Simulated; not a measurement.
Structure of amorphous Si₁₅Al₂₄O₆₆ (periodic cell):

```
Al8O22Si5
1.0
   10.98067     0.00000     0.00000
    0.00000    10.98067     0.00000
    0.00000     0.00000    10.98067
Si Al O
15 24 66
Cartesian
  1.99152   1.64142   7.04607
  9.56590   6.32384   2.09721
  8.34862   8.97548  10.26414
  3.72253   1.46261  10.95211
  1.12422   3.31822   4.72721
  9.64340   1.71037   0.24029
  2.12988  10.59314   1.76809
  1.69485   9.60007   7.52338
  6.98413   7.54810   1.72340
  7.22009   1.45059   6.62286
  5.16276   3.32619   1.89259
  9.23706   2.78791   5.15352
  3.85148   5.70755   8.97320
  8.58564   9.72226   5.65578
  1.71489   6.66420   7.16670
  1.19310   2.95418  10.00306
  3.11751   5.52827   3.51723
  6.05977   7.94009   8.32990
 10.51499   1.30166   2.76591
  4.86951   6.29506   5.54602
  3.07999   8.38013   4.91334
  7.90392   3.06248   9.03488
  5.85151   9.29935   6.04847
 10.68845   8.38650   4.14160
  5.93964   5.29374  10.59754
  6.40302   4.05572   4.69739
  2.79100   4.96757   0.92703
  1.25954   7.67640   1.90976
  9.84040   7.55902   7.12493
  7.63160  10.62510   1.23659
 10.94039   4.07810   7.69983
  0.12762   3.90163   2.01880
  5.12364   9.81253   2.97030
 10.74991   5.99238  10.22337
  4.48985   3.26647   6.77040
  6.16651   0.08624   9.16766
  7.96900   6.83653   5.17779
  0.70219   8.86655  10.41005
  8.40654   5.62748   8.39844
 10.29467   5.14327   2.90433
  6.54936   6.56734   0.57529
  3.89255   4.42561   2.25682
  9.78291   7.26138   5.21648
  0.71475   2.76734   3.25458
  0.88269   0.22217   2.59298
  2.92116   6.80252   6.12041
  0.73156   8.09654   7.15455
  7.40524   8.61870   5.21667
  6.00431   3.20328   3.23794
  0.33587   4.47930   9.47542
  6.97296   1.50407   8.27842
  6.52308   5.89572   4.83441
  5.80240   8.26316   2.46691
  9.93472   9.16504  10.15826
  3.87998   5.28735  10.57330
  3.43010  10.08181   2.56221
  8.34181   2.20792  10.43846
  7.25642  10.89317   5.95195
  7.97966   8.75716   0.96281
 10.68953   3.48769   5.66028
  8.17482   6.57651   6.95938
  5.96742   3.87124   0.61100
  7.11821   4.70138   9.28679
  4.87015   0.70401  10.08265
  9.42215   1.63694   4.05922
  1.45106   9.23181   1.05290
  9.85639   6.63065   8.79237
  1.74324   9.38905   9.11888
  9.51902   5.90731   0.53063
  4.25182   4.47538   8.03381
  8.17396   3.94733   4.88841
  4.72304   9.49346   4.72326
 10.49187   7.69096   2.43449
  2.45545   6.46295   8.63344
  3.59247   1.83455   7.25191
  2.26195   6.24830   2.07404
  6.10539   2.54070   6.10686
  1.32131   4.03212   0.74379
  0.00765   1.66563  10.34864
  9.14050   3.98243   8.07101
  6.38505  10.87157   2.34799
  9.24785   0.40921   1.24707
  7.44952  10.43248  10.30550
  5.87396   9.73305   7.95474
  8.10285   6.79402   2.74368
  2.54369   0.43534   0.43903
  2.84555   9.34854   6.44330
  1.96509   4.65041   4.48941
  5.46823   7.60758   6.67262
  0.85823   7.16067  10.96390
  1.49379   8.30487   3.88818
  4.35808   1.99495   1.39845
  5.19615   6.65690   9.16719
  1.11751   2.70634   7.98122
  1.84920   2.08462   5.47046
  7.54778   7.96012   9.30029
  9.21520   9.27030   7.07507
  8.74836   1.93231   6.49318
  9.70030   9.85432   4.47762
  4.65878   4.46287   5.43325
  4.02360   6.92827   4.07645
  0.57519   5.56073   6.94264
  2.91971   2.61475  10.13671
  9.97694   2.66072   1.53925
  1.26174   0.18883   7.27845
```

Methods: PBE, scalar-relativistic without spin-orbit coupling; r2SCAN, scalar-relativistic without spin-orbit coupling. Neutral PBE cell, which sets pressure and energy (the geometry was relaxed on the zone centre alone): sampling: a 2×2×2 Γ-centred mesh; Fermi-Dirac width 0.02 eV; no spin polarisation.

It comes from a melt-quench run on a machine-learned potential (CHGNet), relaxed afterwards by DFT. O atoms were pushed apart during the dynamics, to hinder bonds among them. The hot cell was widened where its pressure passed 15 GPa and was brought back towards the set density. It is the lowest in DFT energy of 2 quenches. It is a model cell: composition and starting density were chosen by hand, and all elements were melted together. No dispersion term was used. Cooling ran many orders faster than in experiment, which tends to leave more defects and strain. A cell of this size samples the disorder only roughly. The volume was free in the relaxation, at fixed shape.

Give the pressure, the energy against reference phases and the spacing of the highest filled and lowest empty levels.


| Property | Value |
|---|---|
| Pressure on a 2×2×2 Γ-centred mesh | 0.04 GPa |
| Largest force and stress component on that mesh (the relaxation ran on the zone centre alone) | 0.02 eV/Å and 1.1 GPa |
| Energy relative to corundum + alpha cristobalite (lowest mix at this level among the phases computed, not always the ambient ones) | 0.172 eV/atom |
| Level gap on a 2×2×2 Γ-centred mesh (PBE) | 3.62 eV |
| Level gap at the zone centre (PBE) | 3.63 eV |
| Level gap at the zone centre (r2SCAN) | 4.24 eV |
| Distance between the nearest levels spread over more than a fifth of the atoms or a third of the atoms of their main element (six at least) (PBE, zone centre) | 4.15 eV |

At PBE and the zone centre, how localised are the states just below and above the Fermi level (participation number: the atoms over which a state spreads)?

The highest filled state is spread over 6.1 atoms' worth, largest on O81, with weights by element (charge in smoothed Voronoi cells) O 0.94, Al 0.03, Si 0.02. The lowest empty state is spread over 72.1 atoms' worth, largest on Al22, with weights by element (charge in smoothed Voronoi cells) O 0.61, Al 0.27, Si 0.11.

At PBE the levels at the filled edge of the gap are localised (band-tail or defect states), and the nearest spread-out levels lie 4.2 eV apart at the zone centre.

Neighbours within Si-Si 2.60 Å, Si-Al 2.55 Å, Si-O 1.98 Å, Al-Al 2.66 Å, Al-O 2.28 Å, O-O 1.58 Å count as bonded. Two cations that share two anions don't count as bonded, nor two that share one unless they lie closer than Si-Si 2.38 Å, Si-Al 2.48 Å, Al-Al 2.59 Å.

Added carriers, by the program with PBE, scalar-relativistic without spin-orbit coupling on the zone centre alone. Charged cells keep the cell fixed and stand in a uniform background, with no image correction, at a width of 0.01 eV; where the count is odd the moment is locked at 1 μB, unless the neutral cell bore moments. Each starts from the undistorted neutral geometry alone. PBE's self-interaction favours spread-out carriers, so it can miss traps that a hybrid finds.

What happens at PBE when the cell takes an extra electron and the atoms relax?

Relaxation lowers the charged cell by 0.04 eV. The largest moves are O70 0.04 Å, O71 0.03 Å, O63 0.03 Å, O41 0.03 Å. The level that holds the added charge spreads over 66.4 atoms' worth, most on Al22 (weight 0.05): a carrier spread over the cell. No bond crosses its cut-off with a change of over 0.15 Å (metal-metal contacts aside). Made neutral again at that geometry, the cell lies +0.05 eV from the neutral start.

What happens at PBE when the cell takes a hole and the atoms relax?

Relaxation lowers the charged cell by 0.15 eV. The largest moves are O41 0.11 Å, O46 0.11 Å, O53 0.10 Å, O74 0.09 Å. The level that was emptied spreads over 8.4 atoms' worth, most on O87 (weight 0.19): a partly localised carrier. No bond crosses its cut-off with a change of over 0.15 Å (metal-metal contacts aside). Made neutral again at that geometry, the cell lies +0.27 eV from the neutral start.
